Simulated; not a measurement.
**Effect of Rh on a Pt site, symmetric start on Pt**

Take an 8-atom supercell of Pt in the fcc (Cu type) structure (space group Fm-3m, No. 225; a = 3.9701 Å) at its relaxed geometry as the base.

The change: one Pt atom is replaced by Rh, atoms relaxed at fixed cell.

Level of theory: PBE, PAW, cutoff 420 eV, no spin-orbit coupling, earlier PAW set. Settings: 7×7×7 k-points, 0.05 eV Fermi–Dirac smearing.

The pressure decreases by 3.04 GPa to -3.2 GPa and the energy gained by relaxation comes out as 0.00 eV. The largest displacement of a host atom from its site in the perfect cell amounts to 0.00 Å and the mean distance from the defect site to its nearest host atoms is still 2.81 Å.

Final structure:

```
RhPt7
1.0
    0.00000     3.97009     3.97009
    3.97009     0.00000     3.97009
    3.97009     3.97009     0.00000
Rh Pt
1 7
Direct
  0.00000   0.00000   0.00000
  0.00000   0.00000   0.50000
  0.00000   0.50000   0.00000
  0.00000   0.50000   0.50000
  0.50000   0.00000   0.00000
  0.50000   0.00000   0.50000
  0.50000   0.50000   0.00000
  0.50000   0.50000   0.50000
```

The cell is small, so the values are those of an ordered compound at a high defect concentration; dilute-limit values will differ. With the cell fixed, symmetry holds every atom of this small cell on its site, so the zero displacement and relaxation energy are forced and don't show how Rh moves its neighbours in dilute Pt. The final runs are not spin-polarised. The defect cell is not spin-polarised.
